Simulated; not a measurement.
Starting structure for a constructed model of the (111) surface of fcc Au, a layer of Re in place of the third plane (bottom of the slab: a bare face, its two planes held).

```
CELL_PARAMETERS angstrom
      2.93959     0.00000     0.00000
     -1.46980     2.54576     0.00000
      0.00000     0.00000    28.50000
ATOMIC_POSITIONS crystal
  Au 0.33333 0.66667 0.28630
  Au 0.66667 0.33333 0.37052
  Au 0.00000 0.00000 0.45473
  Re 0.33333 0.66667 0.54211
  Au 0.66667 0.33333 0.62948
  Au 0.00000 0.00000 0.71370
```

Calculation: PBE (plane waves to 420 eV, PAW).

Slab: 6 atoms, 12.2 Å thick at the start; k 15x15x1, smearing 0.1 eV, dipole-corrected; 2 atoms held, the rest relaxed; symmetry of the start imposed; no spin, no spin-orbit, no U. Held atoms (counted from 1): 1, 2.

Which atoms move most when this structure relaxes, how far, and what energy is gained?

the energy falls by 0.38 eV. In PBE it is, or lies within 0.01 eV a 1x1 cell of, the lowest of the 2 structures of its composition computed so far; larger cells were not tried. Moves over a fifth of the largest (Å, atoms counted from 1):

```tsv
atom	Δx	Δy	Δz
Au6	0.00	0.00	-0.55
Au5	0.00	0.00	-0.54
Re4	0.00	0.00	-0.28
```

Path of the relaxation:

```
step  E − E_final (eV)  largest force component (eV/Å)
----  ----------------  ------------------------------
1                0.381                           1.130
2                0.129                           0.367
3                0.051                           0.218
4                0.006                           0.091
5                0.000                           0.021
6                0.000                           0.005
```
